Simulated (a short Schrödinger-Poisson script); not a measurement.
Stack: gated Al0.25Ga0.75N/GaN polarisation-induced gas, at 20 K.

```csv
layer,material,thickness (nm),Na (cm⁻³)
1,Al0.25Ga0.75N,10,-
2,GaN,6000,8e14
```

The device is made up for the run: typed textbook-type constants, with dimensions and the other settings drawn at random. Al0.25Ga0.75N: permittivity 9.35, conduction-band edge (eV) 0.336, gap (eV) 3.91, electron mass (mₑ) 0.23, Nv at 300 K (cm⁻³) 4.6e19. GaN: permittivity 9.5, conduction-band edge (eV) 0, gap (eV) 3.43, Nv at 300 K (cm⁻³) 4.6e19.

Channel valleys (confinement mass, in-plane density-of-states mass, number): Γ 0.2, 0.2, 1. At the gate the conduction-band edge of layer 1 lies 1.17 eV − eVg above the Fermi level of the channel; the field vanishes at the back. Sheet of polarisation charge: +1.2e13 e/cm² at 10 nm from the gate. The barrier under the gate holds no holes. Gaps are held at their typed values at every temperature. Mesh 0.08 nm at interfaces.

From a short Schrödinger-Poisson script (our own, NumPy): 1D Poisson equation in equilibrium, electrons quantum, Hartree plus LDA exchange-correlation (BenDaniel-Duke, 40 states a valley, the channel's in-plane mass for all, wave functions free to enter the barrier), parabolic valleys, classical holes, full ionisation, no traps, pinning or gate leakage.

The same stack at other levels of the model or other numerical settings:

```
run                                          sheet density of all electrons at Vg = 0.5 V (cm⁻²)  sheet density of all electrons at Vg = -1 V (cm⁻²)  capacitance at Vg = 0.5 V (μF/cm²)  centroid of the channel electrons at Vg = 0.5 V (nm)  rough cost against the base
-------------------------------------------  ---------------------------------------------------  --------------------------------------------------  ----------------------------------  ----------------------------------------------------  ---------------------------
base                                                                                     8.75e12                                             1.85e12                               0.766                                                  1.65                      about 1
electrons treated as classical, Boltzmann                                                9.93e12                                             2.26e12                               0.821                                                  0.13                         0.02
electrons treated as classical, Fermi-Dirac                                              8.60e12                                             1.88e12                               0.730                                                  1.56                         0.06
electrons treated as quantum, Hartree                                                    8.55e12                                             1.73e12                               0.760                                                  1.86                          0.6
mesh six times as coarse                                                                 8.75e12                                             1.84e12                               0.767                                                  1.59                          0.3
one subband a valley                                                                     8.74e12                                             1.85e12                               0.762                                                  1.53                          0.2
```

The classical rows ignore confinement, and Boltzmann statistics overrate the density once the band edge passes the Fermi level.
